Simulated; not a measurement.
Input:

End structure of the (0001) surface of rhombohedral Sb in its 1x1 cell, outermost plane spacing 2.14 Å in the ideal cut (one of several cuts of this face):

```xyz
8
Lattice="4.3212 0.0000 0.0000 -2.1606 3.7423 0.0000 0.0000 0.0000 29.5000" Properties=species:S:1:pos:R:3 pbc="T T T"
Sb     0.0000     0.0000     8.3973
Sb     2.1606     1.2474     9.9308
Sb     0.0000     2.4948    12.1437
Sb     0.0000     0.0000    13.6616
Sb     2.1606     1.2474    15.8384
Sb     0.0000     2.4948    17.3563
Sb     0.0000     0.0000    19.5692
Sb     2.1606     1.2474    21.1027
```

Slab: 8 atoms, 13.2 Å thick at the start; k 10x10x1, smearing 0.1 eV, dipole-corrected; all atoms relaxed, whereby the planes, cut through the bilayers at the start, paired up anew into whole bilayers, so that the end structure is bilayer-terminated; symmetry of the start imposed; no spin, no spin-orbit, no U.

Question: What is the computed surface energy (mean of both faces) (unnamed code with PBE with D3(BJ) dispersion)?

Answer: 0.43 J/m²

Question: What work function of the top face does PBE with D3(BJ) dispersion give?

Answer: 4.19 eV
